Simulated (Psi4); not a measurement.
Psi4 1.11, HF/def2-svpd, scf_type pk: F[Si@H]1N=CO1, 7 atoms. The geometry is a generated start, not checked to be a minimum at this level.

- task = energy
- method = scf
- basis = def2-svpd
- memory = 7 GB
- e_convergence = 1e-08
- d_convergence = 1e-07
- guess = auto, which took SAD (default)
- diis_max_vecs = 10 (default)
- scf_initial_accelerator = adiis (default)
- basis functions = 126

```xyz
7

F      2.1249    -0.3070    -0.0457
Si     0.7617     0.5104    -0.0193
N     -0.4030    -0.1789    -1.0564
C     -1.0376    -0.6260    -0.0339
O     -0.3101    -0.1706     1.0126
H      0.8090     1.9881     0.0041
H     -1.9449    -1.2159     0.1385
```
Charge 0, spin multiplicity 1.

The reference run uses exact four-centre integrals (scf_type = pk). Each setting ran once; only counts and results are compared.

Settings tried, all else as in the reference:
- scf_type = dfdirj+snlink
- scf_type = dfdirj+cosx, cosx_radial_points_final = 25, cosx_spherical_points_final = 50
- scf_type = cd, cholesky_tolerance = 0.01
- scf_type = mem_df
- scf_type = cd, cholesky_tolerance = 0.0001 (default)
- scf_type = dfdirj+cosx, cosx_radial_points_final = 50, cosx_spherical_points_final = 194
- scf_type = dfdirj+cosx
- scf_type = dfdirj+link
- scf_type = cd, cholesky_tolerance = 1e-06
- scf_type = dfdirj+cosx, cosx_radial_points_final = 75, cosx_spherical_points_final = 302
- scf_type = cd, cholesky_tolerance = 1e-05
- scf_type = cd, cholesky_tolerance = 0.001

Task: Which of these stay within 1.0 meV/atom in energy of the reference run?

Result: Within it: scf_type = cd, cholesky_tolerance = 1e-06; scf_type = cd, cholesky_tolerance = 1e-05; scf_type = dfdirj+cosx, cosx_radial_points_final = 50, cosx_spherical_points_final = 194; scf_type = cd, cholesky_tolerance = 0.0001 (default); scf_type = dfdirj+cosx, cosx_radial_points_final = 75, cosx_spherical_points_final = 302; scf_type = dfdirj+link; scf_type = dfdirj+snlink. At the edge (between 0.75 and 1.33 times the tolerance): scf_type = mem_df. Outside: scf_type = dfdirj+cosx; scf_type = cd, cholesky_tolerance = 0.001; scf_type = dfdirj+cosx, cosx_radial_points_final = 25, cosx_spherical_points_final = 50; scf_type = cd, cholesky_tolerance = 0.01.

| setting | energy against the reference |
|---|---|
| scf_type = cd, cholesky_tolerance = 1e-06 | under 0.001 meV/atom |
| scf_type = cd, cholesky_tolerance = 1e-05 | +0.032 meV/atom |
| scf_type = dfdirj+cosx, cosx_radial_points_final = 50, cosx_spherical_points_final = 194 | +0.13 meV/atom |
| scf_type = cd, cholesky_tolerance = 0.0001 (default) | +0.16 meV/atom |
| scf_type = dfdirj+cosx, cosx_radial_points_final = 75, cosx_spherical_points_final = 302 | +0.20 meV/atom |
| scf_type = dfdirj+link | −0.45 meV/atom |
| scf_type = dfdirj+snlink | −0.46 meV/atom |
| scf_type = mem_df | +0.91 meV/atom |
| scf_type = dfdirj+cosx | −2.2 meV/atom |
| scf_type = cd, cholesky_tolerance = 0.001 | +8.9 meV/atom |
| scf_type = dfdirj+cosx, cosx_radial_points_final = 25, cosx_spherical_points_final = 50 | +15 meV/atom |
| scf_type = cd, cholesky_tolerance = 0.01 | +250 meV/atom |

Total energies are compared; such shifts often cancel in part in energy differences. The DFDIRJ builders fit J, which adds its shift to that of exchange. Psi4 runs the final COSX grid once, on the density of the start grid. Also tried and not ranked: scf_type = direct (same energy as a listed run). The tolerance is a choice made for this comparison.
